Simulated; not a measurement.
Structure of amorphous Al30O33N8 (periodic cell):

```xyz
71
Lattice="9.2229 0.0000 0.0000 0.0000 9.2229 0.0000 0.0000 0.0000 9.2229" Properties=species:S:1:pos:R:3 pbc="T T T"
Al     2.7113     5.5193     1.5707
Al     9.2012     1.6303     5.4095
Al     6.2269     2.5794     5.2028
Al     0.1631     6.7077     3.4581
Al     5.8156     5.1540     3.1016
Al     7.1298     6.0855     5.8443
Al     2.3743     6.4573     4.9068
Al     8.7020     3.8782     7.1995
Al     4.7306     5.0064     6.1452
Al     4.4146     7.6970     3.1841
Al     5.5482     5.5280     9.0478
Al     0.3889     7.2559     0.4581
Al     1.8236     1.8181     7.6796
Al     6.9812     7.2287     1.6509
Al     1.7647     2.6863     2.8847
Al     2.2663     5.1701     7.6870
Al     8.9450     0.4021     2.2655
Al     3.0668     3.0357     5.3241
Al     8.2486     3.7983     3.8191
Al     6.6385     2.3462     0.2630
Al     0.0854     7.3826     6.6902
Al     4.0555     0.0620     5.7801
Al     3.1487     7.5541     8.5209
Al     5.4890     8.7352     8.5837
Al     8.2902     0.4579     8.3426
Al     4.7450     1.3805     3.1557
Al     2.7763     0.2479     1.2144
Al     0.3433     3.8812     0.5486
Al     6.9285     8.8518     4.4611
Al     3.9556     2.8632     0.6012
O      7.9939     3.4881     8.8796
O      8.6249     5.6234     6.7686
O      3.5120     2.6175     3.6253
O      6.4437     3.4403     3.5155
O      2.6069     3.6861     1.5141
O      6.5084     0.9334     8.2077
O      1.8504     8.1782     0.4548
O      5.7004     5.6642     4.8127
O      8.7015     7.9398     8.3341
O      4.3276     8.3742     7.2709
O      0.8103     7.3631     5.0160
O      0.0887     3.4489     2.3537
O      1.7757     6.9252     7.3871
O      1.3749     1.0836     2.1378
O      2.9012     1.5875     9.1300
O      4.1809     8.5703     0.4907
O      2.9606     1.4502     6.2778
O      8.0897     1.1118     0.8553
O      0.9001     5.5821     0.6675
O      6.5800     5.4346     1.5090
O      1.7996     6.0188     3.1618
O      3.6140     7.7547     4.8278
O      7.5442     7.8349     5.8198
O      1.2419     2.7005     4.6387
O      6.3314     7.3218     9.2101
O      5.3310     3.6362     9.0409
O      8.4090     0.6869     4.0034
O      4.2136     5.9638     2.5983
O      4.8401     3.2664     5.9912
O      5.2529     1.8915     1.5101
O      5.9624     5.6028     7.2557
O      8.1546     5.5528     4.0225
O      3.6197     0.0440     2.7953
N      5.5437     0.8688     4.8272
N      1.2318     3.6148     7.9915
N      0.3014     0.9456     7.0844
N      8.7774     7.7457     2.0294
N      7.9771     3.0516     5.6329
N      6.1895     7.9438     3.0861
N      3.5791     5.7665     9.0162
N      2.8953     4.9325     5.8771
```

These are PBE, scalar-relativistic without spin-orbit coupling (plane waves to 420 eV, PAW) values and carry that method's errors.

It comes from a melt-quench run on a machine-learned potential (CHGNet), relaxed afterwards by DFT. O and N atoms were pushed apart under 1.9 Å during the dynamics, to hinder bonds among them. The hot cell started wider than the set density and was brought back towards it in steps. It is the lowest in DFT energy of 2 quenches. It is a model cell: composition and starting density were chosen by hand, and all elements were melted together. No dispersion term was used. A short ab initio anneal came between quench and relaxation. Its density started from a set value of 3.19 and ended at 3.07 g/cm³. The quench (nominally 88 K/ps over its main leg) was far faster than any real one, so the model tends to hold more defects than a real film. A cell of this size samples the disorder only roughly. The volume was free in the relaxation, at fixed shape. Stress components on the final sampling reach 1.7 GPa.

Cut-offs for bonds: Al-Al 2.66 Å, Al-O 2.24 Å, Al-N 2.20 Å, O-O 1.58 Å, O-N 1.64 Å, N-N 1.70 Å. Two cations that share two anions don't count as bonded, nor two that share one unless they lie closer than Al-Al 2.59 Å.

Give the coordination numbers, mean bond lengths and angles.


```yaml
Mean coordination of Al by anions: 4.30 (21 with 4, 9 with 5)
Mean coordination of O: 3.00 (33 with 3)
Mean coordination of N: 3.75 (2 with 3, 6 with 4)
Mean Al-O bond: 1.844 Å (spread 0.068 Å, 99 counted)
Mean Al-N bond: 1.899 Å (spread 0.058 Å, 30 counted)
Bond angle at Al: mean 108.4°, spread 20.6°
Bond angle at O: mean 116.4°, spread 16.1°
Bond angle at N: mean 110.1°, spread 11.4°
```

Which atoms depart from the most common coordination of their element?

Al1 has 5 (O35 1.84 Å, O58 1.87 Å, O51 1.90 Å, N70 1.99 Å, O49 2.02 Å); Al6 has 5 (O53 1.80 Å, O38 1.81 Å, O32 1.82 Å, O61 1.89 Å, O62 2.16 Å); Al11 has 5 (O61 1.84 Å, O56 1.90 Å, O55 1.96 Å, O50 1.98 Å, N70 1.98 Å); Al15 has 5 (O44 1.81 Å, O54 1.83 Å, O35 1.89 Å, O33 1.90 Å, O42 1.92 Å); Al18 has 5 (O33 1.81 Å, O47 1.85 Å, O59 1.91 Å, O54 1.98 Å, N71 1.98 Å); Al20 has 5 (O31 1.87 Å, O56 1.89 Å, O36 1.91 Å, O60 1.92 Å, O48 2.00 Å); Al21 has 5 (O41 1.82 Å, O39 1.84 Å, O43 1.88 Å, O32 1.89 Å, O53 2.02 Å); Al23 has 5 (O37 1.85 Å, O46 1.88 Å, O43 1.89 Å, O40 1.90 Å, N70 1.90 Å); Al27 has 5 (O37 1.76 Å, O63 1.80 Å, O46 1.82 Å, O44 1.87 Å, O45 1.88 Å); N66 has 3 (Al25 1.83 Å, Al2 1.84 Å, Al13 1.85 Å); N69 has 3 (Al14 1.79 Å, Al10 1.79 Å, Al29 1.81 Å).

List the pairs of like atoms that count as bonded by the rules above.

There are none by these rules.

What Bader charges do the atoms carry, from a run on the zone centre alone?

Means (range): Al +2.50 e (+2.44 to +2.54), O -1.69 e (-1.71 to -1.68), N -2.39 e (-2.43 to -2.35).
| atom | charge (e) |
|---|---|
| Al1 | +2.51 |
| Al2 | +2.47 |
| Al3 | +2.47 |
| Al4 | +2.50 |
| Al5 | +2.52 |
| Al6 | +2.53 |
| Al7 | +2.50 |
| Al8 | +2.47 |
| Al9 | +2.49 |
| Al10 | +2.50 |
| Al11 | +2.52 |
| Al12 | +2.51 |
| Al13 | +2.47 |
| Al14 | +2.47 |
| Al15 | +2.54 |
| Al16 | +2.44 |
| Al17 | +2.50 |
| Al18 | +2.51 |
| Al19 | +2.49 |
| Al20 | +2.53 |
| Al21 | +2.54 |
| Al22 | +2.50 |
| Al23 | +2.51 |
| Al24 | +2.52 |
| Al25 | +2.48 |
| Al26 | +2.50 |
| Al27 | +2.54 |
| Al28 | +2.50 |
| Al29 | +2.47 |
| Al30 | +2.51 |
| O31 | -1.69 |
| O32 | -1.70 |
| O33 | -1.69 |
| O34 | -1.70 |
| O35 | -1.70 |
| O36 | -1.70 |
| O37 | -1.71 |
| O38 | -1.70 |
| O39 | -1.70 |
| O40 | -1.69 |
| O41 | -1.69 |
| O42 | -1.69 |
| O43 | -1.70 |
| O44 | -1.69 |
| O45 | -1.70 |
| O46 | -1.68 |
| O47 | -1.70 |
| O48 | -1.69 |
| O49 | -1.70 |
| O50 | -1.69 |
| O51 | -1.68 |
| O52 | -1.70 |
| O53 | -1.69 |
| O54 | -1.69 |
| O55 | -1.68 |
| O56 | -1.68 |
| O57 | -1.71 |
| O58 | -1.70 |
| O59 | -1.70 |
| O60 | -1.69 |
| O61 | -1.69 |
| O62 | -1.69 |
| O63 | -1.70 |
| N64 | -2.41 |
| N65 | -2.38 |
| N66 | -2.35 |
| N67 | -2.43 |
| N68 | -2.41 |
| N69 | -2.35 |
| N70 | -2.36 |
| N71 | -2.40 |
